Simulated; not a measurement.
The reference is CsPbI$_{3}$ in the cubic perovskite structure (space group Pm-3m, No. 221; a = 6.390 Å).

(Cell as relaxed with PBE.)

Levels (PAW): PBE (420 eV, without spin-orbit coupling); PBEsol (420 eV, no spin-orbit coupling).

Each level relaxes its own structure.

```csv
base,PBE,PBEsol
volume per atom,52.20 Å³,48.76 Å³
lattice parameter a,6.390 Å,6.247 Å
band gap,1.48 eV,1.19 eV
```

Now apply this change: a hydrostatic pressure of 45 GPa.

```csv
quantity,PBE,PBEsol
shortest interatomic distance,2.566 Å,2.550 Å
band gap,zero,zero
```

PBE's shortest interatomic distance lies 0.0167 Å above PBEsol's (0.7 %); the two agree on the band gap. Neither level is exact; PBEsol is the comparison here, not a measurement.

A case with no gap was solved on a k-mesh chosen for an insulator, which is coarse for it. Spin-orbit coupling, missing from the scalar runs, can matter with I and Pb. Load acts through the strain it causes; cell and atoms are relaxed under it. No phonon test of stability was made. No other phases were tried under pressure. All final runs are without spin polarisation. Many cubic perovskites are stable only at high temperature; tilts and polar distortions were not tested. This is not the structure that CsPbI3 has at room temperature and ambient pressure. A zero or small gap of CsPbI3 under pressure 45 GPa can be the functional's error rather than a property of the material.
